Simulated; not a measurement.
# Sensitivity of a calculation on a (101) slab of La2O3 (cut from a parent of space group no. 164; 15 atoms in the cell) to its settings

```
La2O3
1.0
    3.93078     0.00000     0.00000
   -1.96539     6.99601     0.00000
    0.00000     0.00000    20.44860
La O
6 9
Direct
  0.65835   0.49712   0.41690
  0.97902   0.17705   0.29408
  0.04206   0.24593   0.56997
  0.36666   0.93278   0.44054
  0.44171   0.03686   0.70276
  0.78381   0.70677   0.58413
  0.48670   0.18985   0.35354
  0.18816   0.49421   0.34935
  0.83813   0.84810   0.35321
  0.92305   0.94144   0.50538
  0.57701   0.28138   0.49175
  0.20238   0.59268   0.50267
  0.29825   0.71380   0.64708
  0.90359   0.99445   0.64048
  0.57030   0.36593   0.64815
```

Base run A: the program with PBE, PAW files, self-consistent single point.

Its settings: basis.ecutwfc = 420 eV; kpoints.mp_grid.grid = 3 2 1; hamiltonian.xc = pbe; hamiltonian.pseudopotentials = {kind: paw} (the program's default PAW files); scf.occupations.method = methfessel_paxton; scf.occupations.width = 0.2 eV.

The starting cell comes from a database of computed structures (which also holds hypothetical and non-ambient phases and stackings), without a prior relaxation at this level. The slab is cut from that crystal, and its faces are unrelaxed. Its atoms were displaced at random. Spin polarisation is off, though cut faces can carry moments. In the base run, forces exceed 1 eV/Å.

ΔF is the free energy per atom less that of run A. A dash stands where there is no value to compare (another energy zero or no entropy term, no result, no spin, no clean gap, or a mesh too coarse for one). 

Runs D sample the zone with one or two k-points, far too few for so small a cell.

| run | change | ΔF (meV/atom) | largest force (eV/Å) | k-points |
|---|---|---|---|---|
| A | base | 0.00 | 3.905 | 4 |
| B | hamiltonian.pseudopotentials: {kind: paw} (the program's default PAW files) → {kind: paw_fr}; magnetization.noncollinear: default → true; magnetization.spin_orbit: default → false | – | 3.905 | 4 |
| C | efield.axis: default → 3; efield.dipole_correction: default → true | 0.06 | 3.915 | 4 |
| D | kpoints.mp_grid.grid: 3 2 1 → 2 1 1; scf.occupations.width: 0.2 eV → 0.03 eV | 21.8 | 3.670 | 2 |
| E | kpoints.mp_grid.shift: default → 0.5 0 0 | 4.2 | 3.882 | 4 |
| F | scf.convergence.dr2_threshold: default (1e-07 eV) → 0.01 eV | 0.26 | 3.924 | 4 |
| G | scf.mixing.algorithm: default (the program chose MSR1) → anderson; scf.mixing.beta: default → 0.9 | 0.00 | 3.905 | 4 |
| H | scf.mixing.preconditioner: default (the program chose LDOS) → kerker | 0.00 | 3.904 | 4 |

Run C against A: The free energy is nearly the same (within 1 meV/atom) and the largest force goes from 3.905 to 3.915 eV/Å.

Run F against A: The free energy stays essentially unchanged (within 1 meV/atom) and the largest force goes from 3.905 to 3.924 eV/Å.

Run D against A: The free energy goes up by 21.8 meV/atom and the largest force goes from 3.905 to 3.670 eV/Å.

Keys are those of the program.
